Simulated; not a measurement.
Relaxation of the outer planes of the (110) surface of bcc Li in its 1x1 cell, outermost plane spacing 2.43 Å in the ideal cut.

The numbers are results of PBE (plane waves to 420 eV, PAW), not measurements.

Slab: 5 atoms, 9.7 Å thick at the start (thin: gaps and levels are the slab's own); k 13x13x1, smearing 0.1 eV, dipole-corrected; all atoms relaxed; start symmetry kept, larger cells not searched; no spin, no spin-orbit, no U.

```json
[
 {"plane": "1", "atoms": "Li", "bulk spacing to the next (Å)": "2.431", "relaxed spacing (Å)": "2.329", "change (%)": "-4.2", "rumpling (Å)": "0.00"}
]
```
